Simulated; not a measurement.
A frame of ab initio MD of a melt of Si₉₉ on one leg of its quench (1378 K at the leg's start), 938 fs into this leg, kinetic temperature 1219 K, at a set volume. The leg lasts 0.9 ps and starts with fresh velocities, so the frame isn't in equilibrium. It is a model cell: composition and starting density were chosen by hand, and all elements were melted together.

```
CELL_PARAMETERS angstrom
     12.61287     0.00000     0.00000
      0.00000    12.61287     0.00000
      0.00000     0.00000    12.61287
ATOMIC_POSITIONS crystal
  Si 0.27670 0.76076 0.92573
  Si 0.92652 0.23511 0.68899
  Si 0.55342 0.27681 0.71259
  Si 0.38294 0.60059 0.08278
  Si 0.97023 0.57862 0.45895
  Si 0.12787 0.01518 0.82455
  Si 0.57129 0.60209 0.14349
  Si 0.83590 0.70884 0.57309
  Si 0.96842 0.54404 0.00960
  Si 0.71721 0.05378 0.61790
  Si 0.73979 0.95421 0.21110
  Si 0.63816 0.43171 0.53509
  Si 0.07351 0.87289 0.18433
  Si 0.28039 0.12917 0.79201
  Si 0.95451 0.76364 0.06431
  Si 0.38190 0.20837 0.93727
  Si 0.24262 0.44511 0.08375
  Si 0.15872 0.27699 0.26403
  Si 0.95335 0.11864 0.87336
  Si 0.02888 0.84622 0.91107
  Si 0.31770 0.48051 0.73047
  Si 0.38461 0.45652 0.22849
  Si 0.41820 0.97263 0.70792
  Si 0.83262 0.90542 0.02198
  Si 0.08644 0.78564 0.49823
  Si 0.19614 0.07390 0.27488
  Si 0.04599 0.73231 0.32082
  Si 0.70564 0.62537 0.00078
  Si 0.82860 0.57572 0.14443
  Si 0.94094 0.11266 0.33724
  Si 0.61069 0.25409 0.36014
  Si 0.84997 0.71661 0.25772
  Si 0.67257 0.61850 0.29621
  Si 0.27676 0.23144 0.42483
  Si 0.74921 0.26623 0.80405
  Si 0.68635 0.61795 0.51176
  Si 0.34494 0.90251 0.52805
  Si 0.51700 0.11478 0.81018
  Si 0.58899 0.73259 0.39346
  Si 0.46373 0.02904 0.40447
  Si 0.57506 0.94226 0.86948
  Si 0.36880 0.87910 0.31837
  Si 0.19202 0.31908 0.95619
  Si 0.77162 0.03601 0.80641
  Si 0.81653 0.47767 0.74581
  Si 0.57711 0.87448 0.65020
  Si 0.17766 0.98119 0.05952
  Si 0.86319 0.31742 0.40748
  Si 0.40458 0.72703 0.43132
  Si 0.79099 0.31992 0.59203
  Si 0.08841 0.61881 0.15094
  Si 0.80427 0.77362 0.75711
  Si 0.49818 0.46359 0.66164
  Si 0.98987 0.64348 0.71515
  Si 0.92300 0.45013 0.57412
  Si 0.21482 0.63086 0.66176
  Si 0.96895 0.08131 0.57630
  Si 0.15912 0.48352 0.27773
  Si 0.66246 0.04547 0.35081
  Si 0.33712 0.62384 0.27910
  Si 0.76143 0.12967 0.97830
  Si 0.43338 0.08791 0.08812
  Si 0.15612 0.03684 0.64308
  Si 0.21510 0.31153 0.77327
  Si 0.85311 0.89443 0.49324
  Si 0.57614 0.87916 0.24129
  Si 0.80015 0.17678 0.19208
  Si 0.31329 0.94156 0.87064
  Si 0.24399 0.72768 0.14423
  Si 0.13156 0.13205 0.99779
  Si 0.15614 0.92135 0.38180
  Si 0.16249 0.52150 0.46264
  Si 0.71426 0.62737 0.79804
  Si 0.97180 0.91012 0.74634
  Si 0.77699 0.15160 0.47291
  Si 0.45115 0.83075 0.96771
  Si 0.39013 0.13906 0.27329
  Si 0.89669 0.35444 0.87295
  Si 0.75769 0.33222 0.01674
  Si 0.60405 0.44007 0.35444
  Si 0.69479 0.80698 0.91816
  Si 0.35768 0.90503 0.12466
  Si 0.00385 0.34513 0.02262
  Si 0.17060 0.82191 0.65139
  Si 0.94937 0.46969 0.28090
  Si 0.23639 0.56619 0.93937
  Si 0.09410 0.36000 0.63272
  Si 0.94144 0.28623 0.19271
  Si 0.91066 0.91343 0.29476
  Si 0.55530 0.42193 0.15083
  Si 0.64921 0.89801 0.48571
  Si 0.40547 0.31886 0.34902
  Si 0.37811 0.73572 0.64739
  Si 0.61243 0.03726 0.05000
  Si 0.07761 0.65778 0.88466
  Si 0.04337 0.30541 0.41798
  Si 0.94836 0.05408 0.09688
  Si 0.55540 0.67359 0.67829
  Si 0.51128 0.08395 0.58876
```

The numbers are results of PBE, scalar-relativistic without spin-orbit coupling (plane waves to 420 eV, PAW), not measurements. Sampling: the zone centre alone; Fermi-Dirac width 0.1 eV; no spin polarisation. One k-point is coarse where levels lie close to the Fermi energy, as here: forces can move by some tenths of an eV/Å on a denser mesh.

Problem. Give the forces on the atoms.

Solution. 
```csv
atom,Fx,Fy,Fz
Si1,-0.07,-0.42,0.15
Si2,0.87,-0.38,0.96
Si3,0.59,-0.31,-0.36
Si4,0.18,0.69,-0.40
Si5,0.34,0.95,-1.10
Si6,-0.26,0.03,1.57
Si7,-0.05,0.66,-1.87
Si8,0.93,0.80,-0.21
Si9,0.59,0.47,0.44
Si10,-0.88,-0.62,0.61
Si11,0.77,0.03,-1.39
Si12,0.10,0.17,0.50
Si13,-0.08,0.22,-0.05
Si14,0.09,0.46,-0.37
Si15,-0.17,-0.09,0.63
Si16,0.06,-0.84,0.24
Si17,-0.06,0.34,1.06
Si18,-0.71,0.13,0.40
Si19,-0.01,-0.12,-0.18
Si20,0.80,0.42,0.53
Si21,-0.83,-0.26,0.64
Si22,-0.07,-0.99,-0.82
Si23,-0.45,-0.09,-0.12
Si24,0.07,0.01,-0.12
Si25,-0.98,-0.09,-0.98
Si26,0.23,0.67,-0.33
Si27,-0.67,-0.72,-0.38
Si28,-0.65,0.58,-0.22
Si29,0.50,-0.95,-0.82
Si30,-0.07,0.52,0.76
Si31,0.34,-0.89,-0.27
Si32,0.29,0.69,1.01
Si33,1.64,-1.27,-0.48
Si34,-1.65,-1.27,0.41
Si35,-1.26,-0.73,-0.48
Si36,-0.67,0.23,1.00
Si37,-0.44,-0.02,0.47
Si38,-0.38,0.52,-0.02
Si39,-1.05,2.09,1.21
Si40,0.85,-0.18,-0.49
Si41,0.18,0.21,0.54
Si42,-0.42,0.16,0.07
Si43,-0.45,-0.50,0.66
Si44,0.14,0.19,-0.33
Si45,0.70,-0.17,-0.39
Si46,0.10,-0.47,0.91
Si47,1.09,-2.75,1.52
Si48,-0.96,0.66,-0.74
Si49,-0.15,-0.05,0.12
Si50,-1.45,0.25,0.02
Si51,0.01,-0.55,0.22
Si52,1.21,1.30,-0.49
Si53,0.35,0.02,0.83
Si54,-0.20,-0.03,-0.59
Si55,0.50,-0.52,1.47
Si56,-0.45,-0.88,-0.29
Si57,-0.12,-0.59,-0.54
Si58,0.04,-0.05,-0.65
Si59,-0.96,0.47,0.90
Si60,-0.82,0.75,0.85
Si61,0.43,0.82,0.61
Si62,-0.51,0.09,0.30
Si63,0.12,-0.13,-0.66
Si64,0.52,0.58,-0.74
Si65,0.23,-0.28,0.29
Si66,-0.99,-0.31,0.57
Si67,-0.80,-0.86,-0.41
Si68,-0.24,-0.29,-0.08
Si69,0.49,0.12,-0.38
Si70,-1.29,2.08,-1.42
Si71,0.72,0.01,-0.26
Si72,-0.56,0.39,1.21
Si73,-1.26,-1.36,0.65
Si74,-0.72,0.08,-0.57
Si75,0.42,0.15,-0.83
Si76,-0.26,0.04,0.23
Si77,-0.27,0.13,-0.23
Si78,-0.14,0.30,-0.47
Si79,-0.09,-0.57,-0.10
Si80,-0.05,0.32,-1.13
Si81,1.13,0.02,0.60
Si82,0.10,0.53,-0.53
Si83,0.75,0.51,-0.19
Si84,0.43,0.66,1.07
Si85,-0.38,-0.22,0.18
Si86,0.73,0.08,-1.34
Si87,-1.10,-0.40,-1.13
Si88,1.43,1.25,0.16
Si89,-0.11,-0.11,0.51
Si90,0.35,-0.96,0.08
Si91,0.78,-0.04,-0.89
Si92,1.72,0.22,-0.43
Si93,-0.09,0.18,-0.48
Si94,0.01,-0.66,0.03
Si95,-0.57,-0.50,0.33
Si96,1.19,-0.31,0.69
Si97,-0.37,0.21,-0.46
Si98,1.10,-0.66,-0.30
Si99,1.05,0.97,0.31
```
(forces in eV/Å)
